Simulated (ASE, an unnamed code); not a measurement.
A thermal frame of Na2S (antifluorite type), cell Na64S32, with the crystal as the starting point [in the CHGNet run: it stayed crystalline; mean temperature 305 K (target 300 K); density 1.77 g/cm³, volume +5 % from the start crystal's], from MD with the machine-learned potential CHGNet 0.3.0 in ASE at 300 K. Computed with PBE (plane waves, PAW; the unnamed code).

```yaml
plane_wave_cutoff: 420 eV
k-points: Γ only
Fermi-Dirac width: 0.026 eV
spin: not polarised; no spin-orbit coupling
```

A check of the k-sampling: on the last frame of the same run a denser mesh moved the PBE forces by 0.001 eV/Å rms, the static pressure by 0.00 GPa and the free energy by -2 meV/atom. CHGNet's forces on these frames are only 0.71 times the DFT ones, so the atoms are displaced more than DFT's own dynamics would at this temperature.

```xyz
96
Lattice="13.2852 0.0000 0.0000 0.0000 13.2852 0.0000 0.0000 0.0000 13.2852" Properties=species:S:1:pos:R:3:forces:R:3 pbc="T T T"
Na    1.5908    5.3389    4.6824  -0.019  -0.001   0.275
Na    1.5779    1.5938    4.8984  -0.156   0.500   0.239
S     0.0629    0.5033   -0.3052  -0.259  -0.678   0.546
Na    1.6260    1.9589    1.7705  -0.101   0.374  -0.445
Na    1.4957    5.2744    1.3523   0.268  -0.066   0.243
S    -0.0179    3.8120    3.2549  -0.180  -0.493  -0.242
Na    4.7018    5.1825    1.6309   0.340   0.141  -0.217
Na    4.9938    2.1617    1.4446   0.349  -0.497   0.092
S     3.3417    0.4273    3.1969  -0.294  -0.553  -0.197
Na    4.7906    1.9023    4.8094   0.417   0.454   0.051
Na    4.6153    5.3142    4.8693   0.477   0.071   0.154
S     3.3067    3.3981   -0.1294   0.039   0.425   0.126
Na    1.9822    5.2040   11.5530  -0.216  -0.192  -0.162
Na    1.8189    1.8854   11.5122   0.015  -0.057  -0.136
S    -0.1582    0.2364    6.5765   0.639  -0.046   0.119
Na    1.7403    1.7700    8.2539  -0.167  -0.136   0.015
Na    1.6424    4.9821    8.0666   0.027   0.220   0.093
S     0.1805    3.4098    9.8465  -0.444   0.396  -0.077
Na    5.0982    4.8929    8.4157   0.006   0.129  -0.530
Na    4.9571    1.8061    7.9945  -0.015  -0.025   0.310
S     3.5395    0.1890    9.9085  -0.735  -0.131  -0.131
Na    5.2070    1.6772   11.3495  -0.191  -0.329   0.308
Na    5.2983    4.5285   11.4466  -0.601   0.750   0.565
S     3.1582    3.3024    6.5139   0.320   0.506  -0.309
Na    1.8389   11.7758    4.8901  -0.295  -0.102   0.097
Na    1.3955    8.5653    4.7165   0.511   0.068   0.096
S     0.0621    6.8651   -0.3099  -0.184   0.052   0.347
Na    1.6120    8.8020    1.3483  -0.057  -0.105   0.011
Na    1.5928   12.1914    1.4893  -0.019  -0.261  -0.040
S     0.0462   10.3233    3.1154   0.078   0.136  -0.226
Na    4.8053   11.8254    1.8283   0.267   0.018  -0.528
Na    4.6693    8.5178    1.4138   0.521  -0.071  -0.046
S     3.1451    7.0253    3.0416  -0.082  -0.272   0.275
Na    4.9722    8.9615    4.9047  -0.232  -0.683   0.112
Na    4.9288   12.1937    4.8288   0.185  -0.378   0.289
S     3.4678   10.2032   -0.3309  -0.675   0.035   0.405
Na    1.6507   11.7835   11.4869   0.114   0.144   0.125
Na    1.3889    8.4610   11.2305   0.353  -0.197   0.430
S     0.1316    7.0997    6.5947  -0.328  -0.592   0.012
Na    1.9363    8.4567    8.3381  -0.343  -0.041  -0.484
Na    1.5343   11.7902    8.4717   0.165   0.001  -0.449
S    -0.1796   10.0114    9.8862   0.161   0.426   0.104
Na    4.8280   11.9082    8.1958   0.268  -0.312   0.019
Na    5.0225    8.3421    8.2227   0.035   0.134  -0.189
S     3.4123    6.5170    9.7359  -0.069   0.480   0.009
Na    4.7129    8.3147   11.3245   0.449   0.010   0.243
Na    5.2786   11.7409   11.7073  -0.172   0.061  -0.243
S     3.3615   10.1740    6.6372  -0.335   0.329  -0.003
Na    8.4051    5.4894    4.8389  -0.415  -0.388  -0.006
Na    8.0890    2.2032    4.9881   0.265  -0.158  -0.185
S     6.8199    0.3239   -0.1464  -0.363  -0.210   0.252
Na    8.2497    1.8268    1.7408   0.201   0.198  -0.279
Na    8.2478    5.2481    1.3511   0.063  -0.242   0.176
S     6.8158    3.6318    3.1031  -0.757   0.204   0.279
Na   11.7098    5.4394    1.4752  -0.310  -0.376   0.348
Na   11.5226    2.0557    1.5806   0.118   0.110   0.046
S    10.0189    0.1285    3.1365   0.150   0.794   0.352
Na   11.6576    2.2155    4.9702   0.046  -0.443  -0.338
Na   11.6335    5.3801    5.1655   0.134   0.085  -0.473
S    10.0231    3.5850   -0.1277  -0.077   0.183  -0.119
Na    8.1674    5.0191   11.3910   0.416   0.085   0.080
Na    8.4311    1.6697   11.4558   0.007   0.310   0.163
S     6.5770    0.3633    6.4156  -0.082  -0.330  -0.133
Na    8.2849    1.6721    7.9339   0.274   0.346   0.478
Na    8.5720    5.4013    8.0983  -0.451  -0.615  -0.182
S     6.7765    3.1404    9.7980   0.131   0.634  -0.439
Na   11.6410    5.4330    8.2093   0.310  -0.430   0.214
Na   11.5917    1.8912    8.1046   0.047   0.031   0.289
S     9.8168    0.1917    9.7473   0.532  -0.221   0.118
Na   11.6000    2.0008   11.4076   0.080  -0.338  -0.040
Na   11.8754    4.9745   11.6138  -0.072  -0.014  -0.260
S    10.0640    3.6017    6.5369  -0.384   0.370   0.257
Na    8.1922   11.8525    4.8835   0.394   0.411   0.024
Na    8.2206    8.8703    5.0546   0.067  -0.374  -0.005
S     6.4059    6.6481   -0.1402   0.305   0.199  -0.072
Na    8.1202    8.3262    2.0324  -0.128   0.422  -0.350
Na    8.3552   12.1821    1.5709  -0.271  -0.796  -0.141
S     6.5251   10.3500    3.3900   0.082   0.018  -0.573
Na   11.6178   12.3057    1.2787  -0.007  -0.549   0.361
Na   11.5534    8.4398    1.4512  -0.014   0.523   0.313
S    10.0164    6.9464    3.4087   0.239   0.155  -0.581
Na   11.6659    8.6700    4.8325  -0.201   0.182   0.059
Na   11.7653   12.0019    4.8598  -0.363  -0.180  -0.142
S     9.7392   10.1387    0.0683   0.438  -0.080  -0.122
Na    8.3511   11.7758   11.4340  -0.135  -0.097   0.081
Na    8.3348    8.3937   11.8851  -0.591   0.007  -0.333
S     6.5514    6.8681    6.3964   0.153  -0.075   0.305
Na    8.1547    8.2903    8.2183   0.042   0.649   0.123
Na    8.0526   11.8485    8.2359   0.336  -0.144  -0.220
S     6.6169   10.1504    9.8058  -0.038  -0.277   0.093
Na   11.6856   11.8497    8.4384  -0.418   0.002  -0.459
Na   11.5405    8.4148    8.1781   0.041   0.559  -0.084
S     9.8970    6.8910    9.8550  -0.126  -0.387  -0.029
Na   11.3360    8.0807   11.6406   0.319   0.643  -0.062
Na   11.4296   11.5411   11.6769   0.225   0.149  -0.340
S    10.0024   10.3282    6.4086  -0.046  -0.184   0.500
```

```json
{
  "free energy on this k-sampling (the code's own zero, frozen cores included)": "-124094.5 eV",
  "static pressure (no kinetic part)": "-0.14 GPa",
  "rms_force_component": "0.307 eV/Å",
  "largest_force": "1.12 eV/Å on atom 23",
  "Kohn-Sham gap at the supercell's Γ point": "2.02 eV"
}
```

Static stress tensor (GPa, compression positive):
```
-0.14   0.00   0.00
 0.00  -0.17   0.05
 0.00   0.05  -0.11
```
